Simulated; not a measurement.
```
CELL_PARAMETERS angstrom
      8.18579     0.00015    -0.08240
      4.09310     7.08944    -0.00857
     -0.82071     0.32171    33.52370
ATOMIC_POSITIONS crystal
  Si 0.84034 0.71716 0.10621
  Si 0.41056 0.86010 0.10894
  Si 0.69659 0.43324 0.10852
  Si 0.26829 0.57633 0.10850
  Si 0.55313 0.14713 0.10524
  Si 0.12386 0.28990 0.10497
  Si 0.98131 0.00623 0.10809
  Si 0.86651 0.70798 0.25847
  Si 0.43795 0.85112 0.25839
  Si 0.72417 0.42164 0.25849
  Si 0.29526 0.56418 0.25824
  Si 0.58083 0.13582 0.25846
  Si 0.15254 0.27939 0.25850
  Si 0.00933 0.99340 0.25829
  Si 0.66390 0.66502 0.18338
  Si 0.23401 0.80812 0.18318
  Si 0.52102 0.37772 0.18296
  Si 0.09053 0.52203 0.18261
  Si 0.37623 0.09536 0.18252
  Si 0.94939 0.23728 0.18292
  Si 0.80453 0.95116 0.18253
  Si 0.81989 0.49458 0.03122
  Si 0.43411 0.62833 0.03273
  Si 0.70951 0.25474 0.03291
  Si 0.32641 0.40564 0.03218
  Si 0.55729 0.85575 0.03347
  Si 0.19180 0.99790 0.03437
  Si 0.06447 0.76981 0.03471
  C  0.84939 0.71428 0.16345
  C  0.42280 0.85649 0.16502
  C  0.70741 0.42881 0.16494
  C  0.27944 0.56972 0.16473
  C  0.56327 0.14228 0.16281
  C  0.13542 0.28654 0.16278
  C  0.99203 0.00082 0.16461
  C  0.87650 0.70417 0.31518
  C  0.44780 0.84715 0.31517
  C  0.73371 0.41792 0.31531
  C  0.30518 0.56065 0.31491
  C  0.59097 0.13182 0.31521
  C  0.16277 0.27540 0.31526
  C  0.01964 0.98917 0.31506
  C  0.67323 0.66139 0.24013
  C  0.24449 0.80386 0.23992
  C  0.53066 0.37444 0.23985
  C  0.10078 0.51855 0.23964
  C  0.38668 0.09081 0.23958
  C  0.95949 0.23281 0.23988
  C  0.81504 0.94717 0.23959
  C  0.88046 0.48191 0.08781
  C  0.45604 0.62394 0.09053
  C  0.74091 0.19858 0.08907
  C  0.31083 0.34064 0.08612
  C  0.59738 0.90827 0.08704
  C  0.17153 0.04897 0.09001
  C  0.02822 0.76886 0.09012
  Si 0.89411 0.69757 0.40974
  Si 0.46273 0.84096 0.40979
  Si 0.74905 0.41198 0.40838
  Si 0.32128 0.55515 0.41018
  Si 0.60789 0.12562 0.40984
  Si 0.18030 0.26996 0.40929
  Si 0.03700 0.98022 0.40940
  Si 0.90933 0.69264 0.56030
  Si 0.50825 0.81920 0.56168
  Si 0.79464 0.39377 0.55879
  Si 0.35473 0.53587 0.56320
  Si 0.61938 0.13304 0.56308
  Si 0.19756 0.24639 0.56001
  Si 0.05291 0.98860 0.56037
  Si 0.71664 0.64248 0.48337
  Si 0.28779 0.78717 0.48720
  Si 0.57538 0.35952 0.48517
  Si 0.14353 0.50146 0.48662
  Si 0.43076 0.07269 0.48585
  Si 0.00141 0.21540 0.48149
  Si 0.85657 0.93302 0.48617
  Si 0.92782 0.46479 0.33395
  Si 0.49786 0.60792 0.33387
  Si 0.78497 0.17773 0.33393
  Si 0.35678 0.32181 0.33405
  Si 0.64174 0.89281 0.33422
  Si 0.21297 0.03615 0.33401
  Si 0.07088 0.74948 0.33386
  C  0.90412 0.69469 0.46672
  C  0.47265 0.83685 0.46682
  C  0.75890 0.40800 0.46412
  C  0.33105 0.55129 0.46779
  C  0.61696 0.12269 0.46679
  C  0.19118 0.26584 0.46581
  C  0.04724 0.97477 0.46616
  C  0.82453 0.71458 0.61368
  C  0.64091 0.74775 0.61429
  C  0.91155 0.31978 0.61158
  C  0.40187 0.45276 0.61748
  C  0.51373 0.25893 0.61647
  C  0.13393 0.20700 0.61164
  C  0.02196 0.10317 0.61167
  C  0.72959 0.63543 0.53876
  C  0.29823 0.78361 0.54787
  C  0.58783 0.35877 0.54171
  C  0.15245 0.49557 0.54557
  C  0.44115 0.06655 0.54360
  C  0.01201 0.20901 0.53522
  C  0.86215 0.93372 0.54477
  C  0.93788 0.46111 0.39080
  C  0.50701 0.60462 0.39076
  C  0.79541 0.17311 0.39078
  C  0.36745 0.31829 0.39099
  C  0.65149 0.88881 0.39135
  C  0.22251 0.03276 0.39100
  C  0.08115 0.74487 0.39067
  La 0.01759 0.21400 0.77007
  La 0.53929 0.22760 0.76818
  La 0.04676 0.70364 0.77103
  La 0.50605 0.72020 0.77076
  La 0.17244 0.36082 0.66801
  La 0.73602 0.32586 0.67231
  La 0.27573 0.78696 0.66991
  La 0.68599 0.88842 0.69021
  O  0.38279 0.96105 0.71205
  O  0.81250 0.07960 0.72525
  O  0.34757 0.57824 0.72499
  O  0.92634 0.41325 0.71170
  O  0.99662 0.03185 0.64868
  O  0.54254 0.16286 0.65250
  O  0.93793 0.67426 0.64791
  O  0.57558 0.71236 0.64883
  O  0.20552 0.36628 0.78472
  O  0.69424 0.39514 0.78701
  O  0.19249 0.88421 0.78871
  O  0.70572 0.85301 0.77193
  La 0.05891 0.22765 0.95580
  La 0.57444 0.18385 0.94987
  La 0.09068 0.68291 0.94816
  La 0.54656 0.69232 0.95135
  La 0.22439 0.36130 0.86194
  La 0.70172 0.37640 0.86269
  La 0.20302 0.87161 0.86343
  La 0.70494 0.88055 0.86131
  O  0.42398 0.07716 0.90100
  O  0.83943 0.95168 0.91362
  O  0.36413 0.50692 0.90283
  O  0.99426 0.49811 0.91257
  O  0.02701 0.20083 0.84573
  O  0.57258 0.19303 0.83557
  O  0.03634 0.71333 0.83812
  O  0.53430 0.70817 0.84691
  O  0.27088 0.34997 0.98749
  O  0.73938 0.36576 0.93423
  O  0.22533 0.89069 0.93457
  O  0.58834 0.92773 0.98961
```

The first 112 atoms are the substrate (SiC-4H), the rest the film (La2O3-h).

Methods: PBE (plane waves to 420 eV, PAW); HSE06 (plane waves to 420 eV, PAW). Geometries and values that name no level are of the first. Spin–orbit coupling is left out; PBE gaps are too small against experiment. Its k-point mesh 3×3×1, Fermi–Dirac width 0.05 eV. HSE06 ran on meshes of its own (7×7×2, 5×5×3); its edges and gaps are taken over the mesh and over extra points off it, mostly where PBE has its edges.

Describe the bonding at the interfaces and give the band alignment.

A periodic stack without vacuum, hexagonal La2O3 (0 0 1) on 4H silicon carbide (0 0 1) (film strained to the substrate, started from cuts of the bulks and a machine-learned relaxation; slabs Si56C56 and La16O24, which can lie off the formulas): substrate slab Si56C56, film La16O24, surface cells [[-3, -1], [-2, -3]] and [[0, -2], [2, 0]], film strained by +3.9 and +3.9 %, outermost planes Si/C and O/O as cut, which need not be the usual terminations and can put a slab off its formula.
The interface area is 58.0 Å² and the period is 33.51 Å. The heights between the nearest atoms of the two slabs at the two interfaces is 1.02 and 1.39 Å, the C–La contacts across the interfaces within 1.22 times the sum of covalent radii is 13, mean 2.90 Å and the La–Si contacts across the interfaces within 1.22 times the sum of covalent radii is 12, mean 3.35 Å. The C–O contacts across the interfaces within 1.22 times the sum of covalent radii is 4, mean 1.40 Å and the O–Si contacts across the interfaces within 1.22 times the sum of covalent radii is 2, mean 1.67 Å. The PBE gap of the stack on the mesh, by band count is 0.36 eV and the two interfaces comes out as unlike, so that offsets are their mean. The Fermi level over the substrate's valence edge (PBE) comes out as +1.58 eV and the valence offset, film less substrate (PBE, at the middle of a substrate layer that carries a field) comes out as -1.37 eV. The conduction offset (PBE, at the middle of a substrate layer that carries a field) comes out as -0.10 eV and the valence offset, film less substrate (HSE06 edges on the PBE line-up, at the middle of a substrate layer that carries a field) is -1.69 eV. The conduction offset (HSE06 edges on the PBE line-up, at the middle of a substrate layer that carries a field) comes out as +0.04 eV and the spin-polarised check at this geometry is falls back to no moment. The slope of the mean potential energy in the substrate is -2.6 MV/cm × e and the levels of the stack inside the substrate's PBE gap at the listed points (of the film's bands or of the interfaces) is 15.
